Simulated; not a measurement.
A periodic model of amorphous Si24O54 on zinc-blende BAs (110): Atoms 1 to 96 are the crystal's; the lateral cell is the crystal's, and c was relaxed.

```yaml
crystal:
  lattice:
    - [9.61897, 0.00000, 0.00000]
    - [0.00000, 10.20246, 0.00000]
    - [0.00000, 0.00000, 26.20816]
  atoms:
    - { symbol: As, position: [0.38199, 0.97916, 0.00632] }
    - { symbol: As, position: [0.34491, 0.41873, 0.01993] }
    - { symbol: As, position: [0.42274, 0.65486, 0.00902] }
    - { symbol: As, position: [0.91739, 0.00356, 0.00843] }
    - { symbol: As, position: [0.92807, 0.33584, 0.01456] }
    - { symbol: As, position: [0.90059, 0.65660, 0.01108] }
    - { symbol: As, position: [0.14244, 0.16139, 0.07697] }
    - { symbol: As, position: [0.15138, 0.48923, 0.08189] }
    - { symbol: As, position: [0.14321, 0.82586, 0.07787] }
    - { symbol: As, position: [0.62718, 0.17514, 0.07137] }
    - { symbol: As, position: [0.64398, 0.50301, 0.07893] }
    - { symbol: As, position: [0.63883, 0.83985, 0.07823] }
    - { symbol: As, position: [0.39057, 0.99911, 0.14157] }
    - { symbol: As, position: [0.39266, 0.33430, 0.14327] }
    - { symbol: As, position: [0.39571, 0.66633, 0.14321] }
    - { symbol: As, position: [0.88930, 0.00089, 0.14142] }
    - { symbol: As, position: [0.88899, 0.33061, 0.14463] }
    - { symbol: As, position: [0.89294, 0.66428, 0.14255] }
    - { symbol: As, position: [0.14163, 0.16661, 0.20630] }
    - { symbol: As, position: [0.14077, 0.50016, 0.20853] }
    - { symbol: As, position: [0.14132, 0.83347, 0.20711] }
    - { symbol: As, position: [0.64118, 0.16523, 0.20613] }
    - { symbol: As, position: [0.64280, 0.49946, 0.20825] }
    - { symbol: As, position: [0.64308, 0.83243, 0.20765] }
    - { symbol: As, position: [0.39152, 0.99947, 0.27217] }
    - { symbol: As, position: [0.39176, 0.33297, 0.27130] }
    - { symbol: As, position: [0.39160, 0.66681, 0.27315] }
    - { symbol: As, position: [0.89328, 0.99935, 0.27124] }
    - { symbol: As, position: [0.89258, 0.33271, 0.27414] }
    - { symbol: As, position: [0.89238, 0.66699, 0.27282] }
    - { symbol: As, position: [0.14026, 0.16602, 0.33596] }
    - { symbol: As, position: [0.14082, 0.50014, 0.33664] }
    - { symbol: As, position: [0.14055, 0.83329, 0.33764] }
    - { symbol: As, position: [0.64469, 0.16523, 0.33564] }
    - { symbol: As, position: [0.64292, 0.50113, 0.33781] }
    - { symbol: As, position: [0.64373, 0.83419, 0.33782] }
    - { symbol: As, position: [0.39438, 0.99894, 0.40230] }
    - { symbol: As, position: [0.39728, 0.32810, 0.39646] }
    - { symbol: As, position: [0.39548, 0.66944, 0.40291] }
    - { symbol: As, position: [0.89127, 0.00209, 0.40081] }
    - { symbol: As, position: [0.88942, 0.33597, 0.40689] }
    - { symbol: As, position: [0.88730, 0.66616, 0.40369] }
    - { symbol: As, position: [0.16613, 0.17124, 0.46591] }
    - { symbol: As, position: [0.18441, 0.48210, 0.46211] }
    - { symbol: As, position: [0.15110, 0.84159, 0.47077] }
    - { symbol: As, position: [0.63345, 0.16895, 0.46455] }
    - { symbol: As, position: [0.62430, 0.49550, 0.46942] }
    - { symbol: As, position: [0.63731, 0.83237, 0.47069] }
    - { symbol: B, position: [0.23617, 0.12602, 0.00362] }
    - { symbol: B, position: [0.06951, 0.66265, 0.95984] }
    - { symbol: B, position: [0.25709, 0.79176, 0.00920] }
    - { symbol: B, position: [0.76535, 0.19241, 0.00792] }
    - { symbol: B, position: [0.75612, 0.48621, 0.01018] }
    - { symbol: B, position: [0.74338, 0.88508, 0.01133] }
    - { symbol: B, position: [0.01425, 0.99483, 0.07770] }
    - { symbol: B, position: [0.01802, 0.32981, 0.08285] }
    - { symbol: B, position: [0.01825, 0.65795, 0.07728] }
    - { symbol: B, position: [0.50196, 0.00115, 0.07368] }
    - { symbol: B, position: [0.50057, 0.35180, 0.07586] }
    - { symbol: B, position: [0.52074, 0.66993, 0.07792] }
    - { symbol: B, position: [0.26828, 0.16616, 0.14126] }
    - { symbol: B, position: [0.26941, 0.50049, 0.14587] }
    - { symbol: B, position: [0.26780, 0.83083, 0.14215] }
    - { symbol: B, position: [0.75930, 0.16738, 0.13900] }
    - { symbol: B, position: [0.76900, 0.49876, 0.14310] }
    - { symbol: B, position: [0.76791, 0.83404, 0.14180] }
    - { symbol: B, position: [0.01648, 0.00051, 0.20641] }
    - { symbol: B, position: [0.01608, 0.33251, 0.20903] }
    - { symbol: B, position: [0.01721, 0.66703, 0.20782] }
    - { symbol: B, position: [0.51690, 0.99870, 0.20677] }
    - { symbol: B, position: [0.51844, 0.33230, 0.20743] }
    - { symbol: B, position: [0.51861, 0.66635, 0.20843] }
    - { symbol: B, position: [0.26644, 0.16631, 0.27119] }
    - { symbol: B, position: [0.26647, 0.49996, 0.27247] }
    - { symbol: B, position: [0.26629, 0.83308, 0.27257] }
    - { symbol: B, position: [0.76907, 0.16536, 0.27119] }
    - { symbol: B, position: [0.76896, 0.49992, 0.27325] }
    - { symbol: B, position: [0.76877, 0.83356, 0.27267] }
    - { symbol: B, position: [0.01594, 0.99975, 0.33652] }
    - { symbol: B, position: [0.01540, 0.33360, 0.34028] }
    - { symbol: B, position: [0.01545, 0.66658, 0.33871] }
    - { symbol: B, position: [0.51864, 0.99959, 0.33747] }
    - { symbol: B, position: [0.52277, 0.33195, 0.33489] }
    - { symbol: B, position: [0.51933, 0.66866, 0.33833] }
    - { symbol: B, position: [0.26753, 0.16488, 0.39864] }
    - { symbol: B, position: [0.27828, 0.49863, 0.39606] }
    - { symbol: B, position: [0.26088, 0.83402, 0.40398] }
    - { symbol: B, position: [0.76378, 0.16819, 0.40273] }
    - { symbol: B, position: [0.75628, 0.50099, 0.40629] }
    - { symbol: B, position: [0.76462, 0.83423, 0.40435] }
    - { symbol: B, position: [0.01331, 0.01567, 0.46621] }
    - { symbol: B, position: [0.02146, 0.35322, 0.47133] }
    - { symbol: B, position: [0.99784, 0.67475, 0.47410] }
    - { symbol: B, position: [0.51130, 0.00346, 0.47514] }
    - { symbol: B, position: [0.50176, 0.32577, 0.46516] }
    - { symbol: B, position: [0.50122, 0.66624, 0.47930] }
    - { symbol: Si, position: [0.22602, 0.95677, 0.83137] }
    - { symbol: Si, position: [0.44211, 0.78116, 0.64925] }
    - { symbol: Si, position: [0.66897, 0.89141, 0.90731] }
    - { symbol: Si, position: [0.39792, 0.02056, 0.57820] }
    - { symbol: Si, position: [0.92360, 0.74610, 0.74268] }
    - { symbol: Si, position: [0.65766, 0.11957, 0.62287] }
    - { symbol: Si, position: [0.85881, 0.59172, 0.80503] }
    - { symbol: Si, position: [0.65831, 0.02937, 0.81031] }
    - { symbol: Si, position: [0.93029, 0.98919, 0.86054] }
    - { symbol: Si, position: [0.44505, 0.73273, 0.85410] }
    - { symbol: Si, position: [0.72321, 0.34319, 0.92521] }
    - { symbol: Si, position: [0.93551, 0.26631, 0.76405] }
    - { symbol: Si, position: [0.34404, 0.34792, 0.51921] }
    - { symbol: Si, position: [0.85050, 0.94460, 0.55127] }
    - { symbol: Si, position: [0.67489, 0.89885, 0.70718] }
    - { symbol: Si, position: [0.63583, 0.30697, 0.81181] }
    - { symbol: Si, position: [0.19495, 0.88691, 0.71885] }
    - { symbol: Si, position: [0.91212, 0.27528, 0.64166] }
    - { symbol: Si, position: [0.08305, 0.01486, 0.61921] }
    - { symbol: Si, position: [0.09203, 0.41698, 0.56861] }
    - { symbol: Si, position: [0.02224, 0.44898, 0.88767] }
    - { symbol: Si, position: [0.54089, 0.55214, 0.81606] }
    - { symbol: Si, position: [0.35285, 0.58433, 0.56856] }
    - { symbol: Si, position: [0.14192, 0.17841, 0.89805] }
    - { symbol: O, position: [0.43205, 0.57120, 0.86541] }
    - { symbol: O, position: [0.73617, 0.03423, 0.58003] }
    - { symbol: O, position: [0.57577, 0.76609, 0.89181] }
    - { symbol: O, position: [0.49516, 0.13882, 0.60366] }
    - { symbol: O, position: [0.87772, 0.75338, 0.80414] }
    - { symbol: O, position: [0.88141, 0.58616, 0.74142] }
    - { symbol: O, position: [0.97845, 0.90721, 0.59145] }
    - { symbol: O, position: [0.52705, 0.41308, 0.78655] }
    - { symbol: O, position: [0.99784, 0.15177, 0.61911] }
    - { symbol: O, position: [0.14188, 0.33626, 0.88733] }
    - { symbol: O, position: [0.83599, 0.89016, 0.89571] }
    - { symbol: O, position: [0.11467, 0.98292, 0.67914] }
    - { symbol: O, position: [0.21912, 0.30798, 0.56291] }
    - { symbol: O, position: [0.58933, 0.78060, 0.67994] }
    - { symbol: O, position: [0.58369, 0.16476, 0.79306] }
    - { symbol: O, position: [0.06616, 0.91147, 0.84064] }
    - { symbol: O, position: [0.83657, 0.84851, 0.70793] }
    - { symbol: O, position: [0.32521, 0.82082, 0.69047] }
    - { symbol: O, position: [0.66239, 0.03872, 0.67723] }
    - { symbol: O, position: [0.18172, 0.55778, 0.57292] }
    - { symbol: O, position: [0.65785, 0.89447, 0.96966] }
    - { symbol: O, position: [0.40471, 0.64201, 0.62323] }
    - { symbol: O, position: [0.42046, 0.01292, 0.51666] }
    - { symbol: O, position: [0.82889, 0.04484, 0.81418] }
    - { symbol: O, position: [0.23190, 0.03075, 0.58975] }
    - { symbol: O, position: [0.92470, 0.03432, 0.50738] }
    - { symbol: O, position: [0.49960, 0.69873, 0.79399] }
    - { symbol: O, position: [0.70946, 0.55519, 0.83011] }
    - { symbol: O, position: [0.16528, 0.75817, 0.96817] }
    - { symbol: O, position: [0.75765, 0.82774, 0.52527] }
    - { symbol: O, position: [0.70832, 0.20704, 0.95933] }
    - { symbol: O, position: [0.25309, 0.09245, 0.86389] }
    - { symbol: O, position: [0.40598, 0.67755, 0.51984] }
    - { symbol: O, position: [0.25142, 0.96394, 0.76979] }
    - { symbol: O, position: [0.08818, 0.76910, 0.73458] }
    - { symbol: O, position: [0.62815, 0.31996, 0.87441] }
    - { symbol: O, position: [0.06326, 0.21743, 0.79299] }
    - { symbol: O, position: [0.98052, 0.37255, 0.52140] }
    - { symbol: O, position: [0.67916, 0.46100, 0.96593] }
    - { symbol: O, position: [0.98993, 0.40465, 0.61864] }
    - { symbol: O, position: [0.98654, 0.11350, 0.89413] }
    - { symbol: O, position: [0.94401, 0.63670, 0.51518] }
    - { symbol: O, position: [0.07935, 0.57253, 0.92216] }
    - { symbol: O, position: [0.32315, 0.83967, 0.85592] }
    - { symbol: O, position: [0.98768, 0.51476, 0.83210] }
    - { symbol: O, position: [0.43330, 0.44660, 0.55867] }
    - { symbol: O, position: [0.92524, 0.27977, 0.70372] }
    - { symbol: O, position: [0.62262, 0.92445, 0.76591] }
    - { symbol: O, position: [0.74485, 0.25735, 0.62966] }
    - { symbol: O, position: [0.79448, 0.32440, 0.78915] }
    - { symbol: O, position: [0.18335, 0.16711, 0.95948] }
    - { symbol: O, position: [0.87708, 0.38230, 0.90527] }
    - { symbol: O, position: [0.45552, 0.88597, 0.60318] }
    - { symbol: O, position: [0.60362, 0.00351, 0.86882] }
```

Method: PBE, scalar-relativistic without spin-orbit coupling (plane waves to 420 eV, PAW).

The film was packed at random, melted and quenched on the CHGNet potential while the crystal's atoms were held, annealed with the faces free, and all was then relaxed with DFT. O atoms were pushed apart under 1.9 Å during the dynamics, to hinder bonds among them. The hot cell started wider than the set density and was brought back towards it in steps. It is the lowest in DFT energy of 8 quenches. It is a model cell: composition and starting density were chosen by hand. No dispersion term was used.

Neighbours within As-As 2.78 Å, As-B 2.38 Å, As-Si 2.69 Å, As-O 2.22 Å, B-B 1.97 Å, B-Si 2.28 Å, B-O 1.60 Å, Si-Si 2.60 Å, Si-O 1.92 Å, O-O 1.58 Å count as bonded. Two cations that share two anions don't count as bonded, nor two that share one unless they lie closer than As-As 2.55 Å, As-B 2.17 Å, As-Si 2.46 Å, B-B 1.80 Å, B-Si 2.09 Å, Si-Si 2.38 Å.

Problem. Which bonds join crystal and film, and how many per nm² of interface (two interfaces a cell)?

Solution. B-O: 12 (6.1 per nm²), As-Si: 1 (0.5 per nm²), As-O: 1 (0.5 per nm²), B-Si: 1 (0.5 per nm²).

Problem. Give the coordination and bond lengths of the film's atoms.

Solution. 
```json
{
 "Mean coordination of Si by anions": "3.88 (1 with 2, 1 with 3, 22 with 4); 2 close contacts or bonds to cations besides",
 "Mean coordination of O": "1.96 (2 with 1, 52 with 2)",
 "Mean Si-O bond": "1.639 Å (spread 0.025 Å, 93 counted)",
 "Bond angle at Si": "mean 109.6°, spread 8.0°",
 "Bond angle at O": "mean 134.1°, spread 19.5°"
}
```

Problem. How many Si atoms have 0, 1, 2, 3 and 4 or more oxygen neighbours?

Solution. 2: 1, 3: 1, 4: 22.
